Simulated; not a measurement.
## What biaxial strain +0.83 %, plane normal [111], relaxed out of plane does to CaO

Start from CaO in the rock salt structure (space group Fm-3m, No. 225; a = 4.7671 Å). Axes: x, y, z lie along the cube axes.

The change: biaxial strain +0.83 %, plane normal [111], relaxed out of plane (Cartesian); in-plane vectors clamped, the third vector and the atoms free.

Level of theory: PBEsol (plane waves to 420 eV, PAW, without spin-orbit coupling). Settings: 12×12×12 k-points, 0.05 eV Fermi–Dirac smearing.

- Volume per atom: 13.70 Å³ (base 13.54 Å³)
- Space group: R-3m (No. 166) (base Fm-3m (No. 225))
- Shortest interatomic distance: 239.3 pm (base 238.4 pm)
- Energy relative to the base (free energy F): +1.4 meV/atom
- Pressure (mean of the normal stresses, compression positive): -1.33 GPa (base 0.00 GPa)
- Band gap: 3.52 eV (base 3.54 eV)
- Gap character: indirect, Γ → F
- Smallest direct gap: 3.90 eV (base 3.92 eV)
- Electron mass: 1.4 mₑ along k, 0.42 mₑ across (at X) (base 1.4 mₑ along k, 0.42 mₑ across (at X))
- Valence-band top at Γ (three highest levels, from the VBM): 0.00, -0.04, -0.04 eV (base 0.00, 0.00, 0.00 eV)
- Valley order (the lowest conduction-band minima on the path, energy above the VBM, named in the base's zone): X along [001] 3.52 eV; Γ 4.65 eV (base X along ⟨100⟩ 3.54 eV; Γ 4.78 eV)
- Out-of-plane strain: -0.48 %
- Ratio −ε⊥/ε∥: 0.58
- Mean in-plane stress (compression positive): -2.0 GPa

Final structure (turned so that z lies along the plane normal):

```
CaO
1.0
    3.39883     0.00000     0.00000
    1.69942     2.94348     0.00000
    1.69942    -0.98116     2.73897
Ca O
1 1
Direct
  0.00000   0.00000   0.00000
  0.00000   0.50000   0.50000
```

Cost of the whole job for the changed cell (relaxation, final SCF and bands): around 12 core-seconds (rough).

Effective masses come from finite differences of ±0.01 Å⁻¹. Along k means along the line from Γ to the band edge. No phonon test of stability was made. k-point labels follow each cell's own Brillouin zone.

The program is a code for electronic structure.
